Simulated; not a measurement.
The reference is MoSe2 in the 2H-MoS2 type structure (space group P6_3/mmc, No. 194; a = 3.305 Å, c = 13.091 Å; layered, stacked along the Cartesian z axis).

The other end (x = 1) is MoS2 (space group P6_3/mmc, No. 194; layered, stacked along the Cartesian z axis): 18.07 Å³/atom, gap 1.01 eV.

Level of theory: Kohn–Sham DFT with the r2SCAN+rVV10 functional, run with PAW and 500 eV plane waves, no spin-orbit coupling, earlier PAW set.

Before the change:

```
Item                                  Result
---------------------  ---------------------
Volume per atom                     20.64 Å³
Valence-band top at Γ  0.00, -0.98, -1.03 eV
Band gap                             0.98 eV
```

Modification: a fraction x = 0.5 of the Se sites is given to S, ordered in a cell of 12 atoms (starting symmetry Pm) and fully relaxed.

Starting cell:

```
CELL_PARAMETERS angstrom
     -1.61748     2.80156     0.00000
     -4.85244    -2.80156     0.00000
      0.00000     0.00000    12.81430
ATOMIC_POSITIONS crystal
  Mo 0.50000 0.83333 0.25000
  Mo 0.00000 0.33333 0.25000
  Mo 0.00000 0.66667 0.75000
  Mo 0.50000 0.16667 0.75000
  S  0.50000 0.83333 0.62343
  S  0.00000 0.33333 0.62343
  Se 0.00000 0.66667 0.12343
  S  0.50000 0.16667 0.12343
  Se 0.00000 0.66667 0.37657
  Se 0.50000 0.16667 0.37657
  Se 0.50000 0.83333 0.87657
  S  0.00000 0.33333 0.87657
```

Q: How does this affect the volume per atom, valence-band top at Γ, gap character and band gap?

A: The volume per atom drops by 1.27 Å³ to 19.37 Å³; the valence-band top at Γ (three highest levels, from the VBM) changes from 0.00, -0.98, -1.03 eV to 0.00, -0.91, -1.04 eV; the gap character (in this cell's own zone, which can be folded) is indirect, Γ → Γ–Z (62 % along); the band gap drops by 0.106 eV, from 0.98 eV to 0.88 eV.

These are small ordered cells, not random alloys; other orderings at the same x differ. Stability against distortions was not tested. Labels are those of the standard path for the cell's own space group: Γ–Z here runs within the layers, not along the stacking axis. The doubled cell also folds states from an M point of the MoSe2 zone onto Γ, so the second and third levels at Γ need not be the same states before and after.
